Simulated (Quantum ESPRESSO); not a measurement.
Worked example: self-consistent single point of black phosphorus with displaced atoms (P1, 4 atoms in the cell) in Quantum ESPRESSO.

Method of the run: PBE, SSSP 1.1.2 efficiency (PBE) pseudopotentials (plane waves; Quantum ESPRESSO).

The change in words: lattice scaled by 0.98. Reference geometry:
```xyz
4
Lattice="1.6550 -5.2400 0.0000 1.6550 5.2400 0.0000 0.0000 0.0000 4.3800" Properties=species:S:1:pos:R:3 pbc="T T T"
P      1.6511     4.1904     4.0201
P      1.6508     1.0751     1.8010
P      1.6295    -1.0735     2.5628
P      1.6886    -4.1919     0.3761
```

Reference input (self-consistent single point, DFT, PBE, plane waves, SSSP 1.1.2 efficiency (PBE) pseudopotentials): ecutwfc = 40 Ry; ecutrho = 320 Ry; occupations = smearing; smearing = fermi-dirac; degauss = 0.00147 Ry; potentials = {P: P.pbe-n-rrkjus_psl.1.0.0.UPF}; K_POINTS = automatic 5 5 4 0 0 0; conv_thr = 1e-10 Ry; mixing_beta = 0.4. This run's input differs from it in these lines:

```diff
@@ -31,5 +31,5 @@
 CELL_PARAMETERS {angstrom}
-   1.655000000    -5.240000000     0.000000000
-   1.655000000     5.240000000     0.000000000
-   0.000000000     0.000000000     4.380000000
+   1.621900000    -5.135200000     0.000000000
+   1.621900000     5.135200000     0.000000000
+   0.000000000     0.000000000     4.292400000
```

Output, abridged:

```
     Self-consistent Calculation

     iteration #  1     ecut=    40.00 Ry     beta= 0.40

     Threshold (ethr) on eigenvalues was too large:
     Diagonalizing with lowered threshold

     total energy              =     -56.15545236 Ry
     estimated scf accuracy    <       0.06539439 Ry

     iteration #  2     ecut=    40.00 Ry     beta= 0.40

     total energy              =     -56.15296315 Ry
     estimated scf accuracy    <       0.01894107 Ry

     iteration #  3     ecut=    40.00 Ry     beta= 0.40
     c_bands:  1 eigenvalues not converged

     total energy              =     -56.15397853 Ry
     estimated scf accuracy    <       0.00051205 Ry

   [... 5 blocks of this kind left out ...]

     iteration #  9     ecut=    40.00 Ry     beta= 0.40

     total energy              =     -56.15415539 Ry
     estimated scf accuracy    <          1.4E-09 Ry

     iteration # 10     ecut=    40.00 Ry     beta= 0.40
     End of self-consistent calculation

     the Fermi energy is     8.6233 ev

!    total energy              =     -56.15415539 Ry
     estimated scf accuracy    <          7.1E-11 Ry
     smearing contrib. (-TS)   =      -0.00000617 Ry
     internal energy E=F+TS    =     -56.15414922 Ry

     convergence has been achieved in  10 iterations

     Forces acting on atoms (cartesian axes, Ry/au):

     atom    1 type  1   force =    -0.00900482   -0.02883494    0.02550053
     atom    2 type  1   force =     0.01908280    0.00779316    0.04748702
     atom    3 type  1   force =     0.01359613   -0.00765134   -0.02894421
     atom    4 type  1   force =    -0.02367411    0.02869312   -0.04404334

     Total force =     0.092992     Total SCF correction =     0.000006

          total   stress  (Ry/bohr**3)                   (kbar)     P=       98.06
   0.00084113  -0.00003468   0.00004943          123.74       -5.10        7.27
  -0.00003468   0.00048340   0.00003943           -5.10       71.11        5.80
   0.00004943   0.00003943   0.00067534            7.27        5.80       99.35

   JOB DONE.
```

The run converged in 10 iterations. Against the reference run the free energy goes up by 46.5 meV/atom, the pressure goes from 3.79 to 9.81 GPa, the largest force goes from 0.976 to 1.482 eV/Å and the gap on the mesh goes from 0.173 to 0.191 eV. The 5 5 4 mesh misses the zone-boundary point Z, where black phosphorus has its band edges, so neither the size of this gap nor its rise can be taken as the crystal's.

The starting cell has typed, rounded lattice constants, without a prior relaxation at this level. Its atoms were displaced at random from the sites of space group no. 64. For this run, on top of that: lattice scaled by 0.98. With a pressure of about 10 GPa the cell is away from its equilibrium volume at this level. Forces in this geometry exceed 1 eV/Å.

Cost on one core of a shared machine: roughly 60 s.
